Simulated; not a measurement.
What a tighter setting buys: basis.ecutwfc, BeBr2 (Ibam, 6 atoms in the cell)

```yaml
crystal:
  lattice:
    - [-2.78450, 5.20250, 2.77150]
    - [2.78450, -5.20250, 2.77150]
    - [2.78450, 5.20250, -2.77150]
  atoms:
    - { symbol: Br, position: [0.11501, 0.21420, 0.32921] }
    - { symbol: Br, position: [0.88499, 0.78580, 0.67079] }
    - { symbol: Br, position: [0.38499, 0.71420, 0.09919] }
    - { symbol: Br, position: [0.61501, 0.28580, 0.90081] }
    - { symbol: Be, position: [0.25000, 0.25000, 0.00000] }
    - { symbol: Be, position: [0.75000, 0.75000, 0.00000] }
```

Method: LDA (PW92), default PAW files made with PBE (plane waves).

Base settings: basis.ecutwfc = 420 eV; kpoints.mp_grid.grid = 7 7 7; hamiltonian.xc = lda; hamiltonian.pseudopotentials = {kind: paw} (the program's default PAW files); scf.occupations.method = cold; scf.occupations.width = 0.272 eV.

Misses are taken against the tightest run, 840 eV, which need not be fully converged itself. The energy is the free energy per atom.

The count of work is k-points × plane waves × bands × iterations; it is no time, and leaves out set-up, grids and terms that scale otherwise. 

The program's pressure holds its estimate of the finite-basis (Pulay) stress, which hides part of the cutoff error; the uncorrected pressure shows it.

The starting cell comes from a database of published, mostly measured structures (it also holds non-ambient and calculated ones), without a prior relaxation at this level. The program's pressure includes its estimate of the finite-basis (Pulay) stress.

The runs (basis.ecutwfc): 170 eV | 210 eV | 250 eV | 295 eV | 335 eV | 380 eV | 420 eV | 485 eV | 545 eV | 630 eV | 735 eV | 840 eV.

Task: Which is the coarsest setting among those run that, with all tighter ones, holds the energy within 5 meV/atom of the reference, and what does it save?

Result: 380 eV, off by 2.0 meV/atom; it needs 0.30 of the reference's count of work.

Task: Which is the coarsest setting among those run that, with all tighter ones, holds the energy within 1 meV/atom of the reference, and what does it save?

Result: 485 eV, off by 0.51 meV/atom; it needs 0.44 of the reference's count of work.

Task: What does the step from 210 eV to 630 eV buy?

Result: It takes the miss in the energy from 500 to 0.12 meV/atom, for 4.5 times the count of work.

| basis.ecutwfc | energy less reference (meV/atom) | largest difference in the force on any atom (eV/Å) | gap on the mesh less reference (eV) | uncorrected pressure less reference (GPa) | count of work / reference |
|---|---|---|---|---|---|
| 170 eV | 1444.84 | 0.075 | 0.386 | -24.29 | 0.10 |
| 210 eV | 499.50 | 0.048 | 0.187 | -12.22 | 0.14 |
| 250 eV | 141.66 | 0.004 | 0.063 | -4.86 | 0.19 |
| 295 eV | 26.35 | 0.002 | 0.013 | -1.24 | 0.21 |
| 335 eV | 5.49 | 0.002 | 0.003 | -0.24 | 0.26 |
| 380 eV | 1.98 | 0.001 | 0.001 | -0.03 | 0.30 |
| 420 eV | 1.31 | 0.001 | 0.000 | -0.02 | 0.35 |
| 485 eV | 0.51 | 0.000 | 0.000 | -0.01 | 0.44 |
| 545 eV | 0.22 | 0.000 | 0.000 | 0.00 | 0.52 |
| 630 eV | 0.12 | 0.000 | 0.000 | 0.00 | 0.65 |
| 735 eV | 0.03 | 0.000 | 0.000 | 0.00 | 0.82 |
| 840 eV | 0.00 | 0.000 | 0.000 | 0.00 | 1.0 |

Keys are those of the program.
